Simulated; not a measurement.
Cd2SnO4 (Pbam), the program with PBEsol, rigid bands: band gap 0.48 eV, N_c = 1.36e18 cm⁻³ and N_v = 5.40e20 cm⁻³ at 300 K, conductivity masses along z (a = (5.57, 0.00, 0.00) Å; b = (0.00, 9.93, 0.00) Å; c = (0.00, 0.00, 3.20) Å) of 0.147 mₑ (electrons) and 2.53 mₑ (holes). Take k_BT = 0.02585 eV.

Q: What built-in voltage has an abrupt junction with N_A = 1e17 and N_D = 1e17 cm⁻³, all dopants ionised?

A: V_bi = E_g/e − (k_BT/e) ln(N_c N_v/(N_A N_D)) = 0.48 − 0.02585 × 11.20 = 0.19 V. It follows the computed gap one for one.

Q: Find the intrinsic carrier density and the intrinsic Fermi level.

A: n_i = √(N_c N_v) exp(−E_g/2k_BT) = 2.71e19 × exp(−9.28) = 2.5e15 cm⁻³. The level lies (k_BT/2) ln(N_v/N_c) = 77 meV from mid-gap (positive towards the conduction band). Each 0.1 eV added to the gap lowers n_i by a factor of 6.9.

Q: What thermal injection velocity √(2k_BT/πm) limits a ballistic channel along the direction named?

A: 1.40e7 cm/s for electrons and 3.38e6 cm/s for holes, a ratio of √(m_h/m_e) = 4.15, for dilute carriers.

PBEsol puts the gap of this transparent conducting oxide far too low, so the real built-in voltage is much higher and the real intrinsic density lower by many orders of magnitude. Rigid, parabolic bands with the computed gap; masses take one relaxation time for all states. Spin-orbit coupling is left out; where it splits the top of the valence band, N_v and the p-type Seebeck coefficient come out somewhat high without it.

Formula and space group known from diffraction (Crystallography Open Database), not checked to be the room-temperature form: Cd2SnO4 (Pbam).
